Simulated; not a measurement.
## Several settings converged on Al₃Sc (P4mm, 4 atoms in the cell)

```
CELL_PARAMETERS angstrom
      4.08770     0.00000     0.00000
      0.00000     4.08770     0.00000
      0.00000     0.00000     4.08770
ATOMIC_POSITIONS crystal
  Sc 0.00000 0.00000 0.01223
  Al 0.00000 0.50000 0.50000
  Al 0.50000 0.00000 0.50000
  Al 0.50000 0.50000 0.00000
```

Base method: PBE, PAW files (plane waves).

Base settings: basis.ecutwfc = 30.9 Ry; kpoints.mp_grid.grid = 8 8 8; hamiltonian.xc = pbe; hamiltonian.pseudopotentials = {kind: paw} (the program's default PAW files); scf.occupations.method = fermi_dirac; scf.occupations.width = 0.0073 Ry.

The count of work is k-points × plane waves × bands × iterations; it is no time. 

**The k-point mesh at a smearing width of 0.02 eV**

In this ladder: scf.occupations.width = 0.0015 Ry.

Only quantities that move along the ladder and can be compared are tabulated.

| kpoints.mp_grid.grid | free energy less the last step's (meV/atom) | pressure (GPa) | largest difference of a force vector from the last step's (eV/Å) | count of work / last |
|---|---|---|---|---|
| 3 3 3 | 44.34 | 1.26 | 0.012 | 0.011 |
| 4 4 4 | 32.73 | 1.24 | 0.002 | 0.037 |
| 5 5 5 | -2.03 | 1.12 | 0.011 | 0.033 |
| 6 6 6 | 3.66 | 1.11 | 0.005 | 0.073 |
| 7 7 7 | 0.05 | 1.18 | 0.002 | 0.073 |
| 9 9 9 | 2.45 | 1.23 | 0.001 | 0.14 |
| 11 11 11 | -0.63 | 1.20 | 0.000 | 0.23 |
| 16 16 16 | -0.23 | 1.21 | 0.001 | 0.74 |
| 19 19 19 | 0.00 | 1.21 | 0.000 | 1.0 |

Coarsest kpoints.mp_grid.grid that holds the forces within 0.01 eV/Å of the last step, with all finer ones: 6 6 6, at 0.073 of the last step's count of work; the step before is off by 0.011 eV/Å.

Coarsest kpoints.mp_grid.grid that holds the free energy within 5 meV/atom of the last step, with all finer ones: 5 5 5, at 0.033 of the last step's count of work; the step before is off by 33 meV/atom.

**The width of Fermi-Dirac smearing**

In this ladder: kpoints.mp_grid.grid = 13 13 13.

Narrow widths need finer meshes than wide ones, so the last steps can hold mesh noise.

Only quantities that move along the ladder and can be compared are tabulated; pressure and forces are left out, as mesh noise rules them at narrow widths.

| scf.occupations.width | free energy less the last step's (meV/atom) | energy extrapolated to zero width less the last step's (meV/atom) |
|---|---|---|
| 0.0735 Ry | -754.23 | 61.30 |
| 0.0367 Ry | -160.03 | 19.67 |
| 0.022 Ry | -50.76 | 4.25 |
| 0.0147 Ry | -20.78 | 0.98 |
| 0.0073 Ry | -3.94 | 0.06 |
| 0.0037 Ry | 0.00 | 0.00 |

Widest scf.occupations.width that holds the free energy within 5 meV/atom: not settled: the last two steps still differ by 3.9 meV/atom, over half the tolerance, so the ladder does not show it.

Widest scf.occupations.width that holds the energy extrapolated to zero width within 2 meV/atom of the last step, with all finer ones: 0.0147 Ry; the step before is off by 4.2 meV/atom.

The extrapolation to zero width removes most of the smearing's effect on the energy.

**The width of cold smearing**

In this ladder: kpoints.mp_grid.grid = 13 13 13; scf.occupations.method = cold.

Narrow widths need finer meshes than wide ones, so the last steps can hold mesh noise.

Only quantities that move along the ladder and can be compared are tabulated; pressure and forces are left out, as mesh noise rules them at narrow widths.

```csv
scf.occupations.width,free energy less the last step's (meV/atom)
0.0735 Ry,9.50
0.0367 Ry,0.40
0.022 Ry,0.36
0.0147 Ry,0.33
0.0073 Ry,0.19
0.0037 Ry,0.00
```

Widest scf.occupations.width that holds the free energy within 2 meV/atom of the last step, with all finer ones: 0.0367 Ry; the step before is off by 9.5 meV/atom.

On the base run: the starting cell has typed, rounded lattice constants, without a prior relaxation at this level. Its lattice was rescaled by up to half a per cent. One atom was moved a little off its site on purpose. The program's pressure includes its estimate of the finite-basis (Pulay) stress.

Left out of this page: 4 runs of the series outside the window shown, repeating another row's setting, or not comparable.

Keys are those of the program.
